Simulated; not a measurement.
Cell and atoms of liquid or glassy (it is in mid-quench) silicon (Si$_{48}$): The frame is taken from the quench, at a set temperature of 1377 K (mean kinetic temperature of the ramp that ends there 1652 K), run with the CHGNet potential and a short-range wall. The volume is set by the preparation, not predicted. It is a model cell: composition and starting density were chosen by hand, and all elements were melted together. Levels lie close to the Fermi energy in this frame, and no moments were tried. The stretch lasted under a few ps.

```yaml
crystal:
  lattice:
    - [9.77324, 0.00000, 0.00000]
    - [0.00000, 9.77324, 0.00000]
    - [0.00000, 0.00000, 9.77324]
  atoms:
    - { symbol: Si, position: [0.15713, 0.68717, 0.76701] }
    - { symbol: Si, position: [0.66210, 0.21317, 0.31335] }
    - { symbol: Si, position: [0.48391, 0.37457, 0.51401] }
    - { symbol: Si, position: [0.63834, 0.79431, 0.41731] }
    - { symbol: Si, position: [0.80976, 0.06311, 0.90212] }
    - { symbol: Si, position: [0.49358, 0.32854, 0.12607] }
    - { symbol: Si, position: [0.53203, 0.79765, 0.95345] }
    - { symbol: Si, position: [0.45548, 0.92414, 0.26748] }
    - { symbol: Si, position: [0.03018, 0.41963, 0.70027] }
    - { symbol: Si, position: [0.10147, 0.49804, 0.91427] }
    - { symbol: Si, position: [0.33026, 0.39583, 0.93139] }
    - { symbol: Si, position: [0.99558, 0.54874, 0.51421] }
    - { symbol: Si, position: [0.63077, 0.98578, 0.75837] }
    - { symbol: Si, position: [0.87399, 0.77384, 0.36095] }
    - { symbol: Si, position: [0.11519, 0.22734, 0.38167] }
    - { symbol: Si, position: [0.00747, 0.83828, 0.18823] }
    - { symbol: Si, position: [0.31236, 0.11227, 0.29541] }
    - { symbol: Si, position: [0.84533, 0.20397, 0.57008] }
    - { symbol: Si, position: [0.02241, 0.99018, 0.55489] }
    - { symbol: Si, position: [0.76626, 0.49930, 0.52149] }
    - { symbol: Si, position: [0.25760, 0.02781, 0.67574] }
    - { symbol: Si, position: [0.65858, 0.84560, 0.17457] }
    - { symbol: Si, position: [0.24977, 0.12288, 0.90640] }
    - { symbol: Si, position: [0.12942, 0.03511, 0.11005] }
    - { symbol: Si, position: [0.34829, 0.67281, 0.04181] }
    - { symbol: Si, position: [0.07210, 0.53931, 0.28610] }
    - { symbol: Si, position: [0.21090, 0.25532, 0.60718] }
    - { symbol: Si, position: [0.95103, 0.78263, 0.64586] }
    - { symbol: Si, position: [0.56985, 0.53490, 0.00967] }
    - { symbol: Si, position: [0.50833, 0.64568, 0.54486] }
    - { symbol: Si, position: [0.49726, 0.17775, 0.87621] }
    - { symbol: Si, position: [0.27151, 0.78865, 0.36679] }
    - { symbol: Si, position: [0.70395, 0.60472, 0.29332] }
    - { symbol: Si, position: [0.46301, 0.63182, 0.78933] }
    - { symbol: Si, position: [0.91217, 0.82507, 0.89585] }
    - { symbol: Si, position: [0.78074, 0.45363, 0.77956] }
    - { symbol: Si, position: [0.32105, 0.44963, 0.37409] }
    - { symbol: Si, position: [0.02286, 0.11350, 0.78842] }
    - { symbol: Si, position: [0.47789, 0.14913, 0.44537] }
    - { symbol: Si, position: [0.90528, 0.14101, 0.16683] }
    - { symbol: Si, position: [0.68127, 0.00881, 0.54847] }
    - { symbol: Si, position: [0.15757, 0.88280, 0.93499] }
    - { symbol: Si, position: [0.86194, 0.36773, 0.29842] }
    - { symbol: Si, position: [0.33484, 0.78319, 0.62052] }
    - { symbol: Si, position: [0.54948, 0.39298, 0.76864] }
    - { symbol: Si, position: [0.56211, 0.09065, 0.11746] }
    - { symbol: Si, position: [0.93954, 0.60307, 0.03161] }
    - { symbol: Si, position: [0.44688, 0.62562, 0.26713] }
```

Computed with PBE, scalar-relativistic without spin-orbit coupling (plane waves to 420 eV, PAW). Sampling: one k-point at (1/4, 1/4, 1/4); Fermi-Dirac width 0.1 eV; no spin polarisation. One k-point is coarse where levels lie close to the Fermi energy, as here: forces can move by some tenths of an eV/Å on a denser mesh.

Task: What static pressure (without the ions' kinetic part) does the frame have on this sampling and cutoff?

Result: -1.07 GPa

Task: Give the DFT forces beside those of the CHGNet potential, and the mean absolute difference of the components.

Result: 
| atom | Fx | Fy | Fz | Fx CHGNet | Fy CHGNet | Fz CHGNet |
|---|---|---|---|---|---|---|
| Si1 | 0.39 | 0.71 | -0.56 | -0.14 | 0.38 | -0.32 |
| Si2 | 1.25 | 0.29 | -0.93 | 0.57 | 0.35 | -0.63 |
| Si3 | 0.92 | 0.43 | 2.06 | 1.36 | 0.40 | 1.78 |
| Si4 | 0.01 | 2.09 | 1.40 | -0.14 | 2.19 | 0.80 |
| Si5 | 0.58 | -0.24 | 0.87 | 0.48 | -0.22 | 0.69 |
| Si6 | -0.58 | 0.33 | 0.34 | -0.36 | 0.17 | 0.23 |
| Si7 | 0.96 | 0.48 | -0.31 | 0.82 | 0.79 | -0.29 |
| Si8 | -0.88 | -0.66 | 0.31 | -0.67 | -0.61 | 0.59 |
| Si9 | 0.43 | -1.76 | 1.10 | 0.27 | -1.54 | 0.69 |
| Si10 | 1.89 | -0.61 | -1.22 | 1.40 | -0.61 | -0.95 |
| Si11 | 0.16 | 0.14 | 0.45 | -0.10 | -0.10 | 0.48 |
| Si12 | 0.28 | 1.88 | -0.19 | 0.14 | 2.04 | -0.49 |
| Si13 | -1.24 | 0.00 | 3.36 | -1.34 | -0.06 | 3.60 |
| Si14 | -0.41 | -0.50 | 1.46 | -0.20 | -0.47 | 1.39 |
| Si15 | -0.90 | 0.10 | 0.28 | -0.59 | 0.08 | -0.12 |
| Si16 | 1.00 | -0.27 | -0.97 | 0.83 | -0.42 | -1.50 |
| Si17 | -1.56 | 0.14 | -2.07 | -1.71 | -0.11 | -1.82 |
| Si18 | 0.15 | -0.45 | -0.29 | 0.44 | -0.33 | -0.08 |
| Si19 | 0.40 | 1.29 | -0.02 | 0.33 | 1.15 | 0.22 |
| Si20 | -1.40 | -0.40 | 0.14 | -0.94 | -0.60 | -0.01 |
| Si21 | 0.03 | -0.84 | -0.20 | -0.20 | -0.58 | -0.10 |
| Si22 | 0.98 | -0.33 | -1.35 | 0.71 | -0.18 | -1.06 |
| Si23 | 0.31 | 0.54 | 0.00 | 0.03 | 0.31 | -0.11 |
| Si24 | 0.27 | 1.38 | 0.83 | 0.10 | 1.23 | 1.46 |
| Si25 | -0.88 | -0.02 | -0.05 | -0.61 | -0.43 | -0.04 |
| Si26 | 0.57 | -0.06 | -0.17 | -0.05 | -0.05 | -0.55 |
| Si27 | 0.01 | 1.34 | -0.05 | -0.21 | 0.76 | 0.00 |
| Si28 | -0.04 | -1.16 | -0.13 | 0.11 | -1.03 | 0.00 |
| Si29 | 0.71 | 0.34 | 0.23 | 0.40 | -0.06 | 0.01 |
| Si30 | 0.50 | -1.36 | -0.06 | 0.46 | -1.20 | 0.10 |
| Si31 | 0.03 | -0.94 | 0.12 | 0.27 | -0.83 | 0.11 |
| Si32 | -0.49 | -0.34 | 0.11 | 0.04 | -0.19 | 0.29 |
| Si33 | 0.45 | -1.40 | -1.25 | 0.04 | -1.13 | -0.84 |
| Si34 | -0.11 | -0.17 | 0.01 | -0.11 | -0.39 | -0.17 |
| Si35 | -0.16 | -0.01 | -0.04 | 0.35 | -0.15 | 0.00 |
| Si36 | 0.95 | 0.38 | -0.24 | 0.48 | 0.06 | -0.16 |
| Si37 | -1.64 | 0.40 | -1.15 | -1.72 | 0.18 | -0.98 |
| Si38 | -0.20 | 0.19 | -0.43 | -0.22 | 0.16 | -0.52 |
| Si39 | 1.31 | -1.11 | 2.06 | 1.49 | -0.86 | 2.19 |
| Si40 | -0.10 | -0.36 | -0.13 | 0.21 | -0.14 | -0.42 |
| Si41 | 0.02 | 0.71 | -2.83 | 0.03 | 0.81 | -3.13 |
| Si42 | 0.36 | -1.36 | -0.72 | 0.21 | -0.85 | -0.87 |
| Si43 | 0.09 | -0.46 | 0.16 | 0.29 | 0.04 | 0.17 |
| Si44 | -1.58 | 0.75 | 0.00 | -1.13 | 0.67 | -0.18 |
| Si45 | -1.09 | -0.19 | -0.47 | -0.71 | -0.23 | -0.37 |
| Si46 | 0.26 | 0.12 | -0.38 | 0.32 | 0.10 | -0.56 |
| Si47 | -1.82 | 1.22 | 1.14 | -0.94 | 1.42 | 1.63 |
| Si48 | -0.19 | -0.23 | -0.20 | -0.06 | 0.08 | -0.14 |
(forces in eV/Å)
Mean absolute difference 0.222 eV/Å against an r.m.s. DFT component of 0.90 eV/Å.
